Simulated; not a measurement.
SiGe (model structure, started from the WC type, P-6m2, No. 187, 2 atoms in the cell): formation enthalpy by level of theory

No measured value is used here.

| level (code) | value (eV/atom) |
|---|---|
| PBE | 0.420 |
| PBEsol | 0.344 |
| PBE-D3(BJ) | 0.362 |
| r²SCAN | 0.559 |

Each level is taken at its own relaxed cell. The program's density-functional and Hartree–Fock values are scalar-relativistic unless marked +SOC, with PAW data made under PBE.

A model structure was made by putting elements into a prototype or built by hand; it is no filed structure, need not be a known phase, and can be a saddle point held by its symmetry.

The program is a first-principles code.
